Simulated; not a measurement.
Start from NaYS2 (space group R-3m, No. 166; a = 3.936 Å, c = 19.756 Å (hexagonal axes); a model cell). Axes: x lies along a and z along c of the hexagonal cell.

Structures relaxed with PBEsol, without spin-orbit coupling.

Base:

Simulated powder pattern, Co Kα, λ = 1.79026 Å (kinematic, ideal powder, no thermal factors, no anomalous dispersion; the 10 strongest lines at most, above 2 %, up to 2θ = 90°):

| 2θ (°) | I/Imax (%) | hkl |
|---|---|---|
| 15.62 | 49 | (003) |
| 30.91 | 19 | (101) |
| 32.26 | 9.7 | (012) |
| 37.22 | 100 | (104) |
| 48.63 | 11 | (107) |
| 53.18 | 33 | (018) |
| 54.11 | 33 | (110) |
| 56.69 | 10 | (113) |
| 67.51 | 17 | (024) |
| 79.31 | 10 | (208) |

Perturbation: strain tensor (xx, yy, zz, yz, xz, xy) = (+0.69, −0.82, +1.84, +0.13, −0.27, −0.72) %, atoms relaxed at fixed cell.

Task: Where do the lines fall after the change?

Result: 
Simulated powder pattern, Co Kα, λ = 1.79026 Å (kinematic, ideal powder, no thermal factors, no anomalous dispersion; the 10 strongest lines at most, above 2 %, up to 2θ = 90°):

```
2θ (°)  I/Imax (%)       hkl
------  ----------  --------
15.34          100     (003)
36.65           66  (-1 1 4)
37.13           64     (104)
37.26           64  (0 1 -4)
52.48           44  (1 -1 8)
52.60           22     (018)
53.72           22  (2 -1 0)
54.02           21  (1 -2 0)
54.74           21     (110)
67.51           14  (2 0 -4)
```

The indices refer to the base's conventional cell; one index is shown for lines that coincide. The space group is now P-1 (No. 2).

Whether these cells are dynamically stable was not tested.
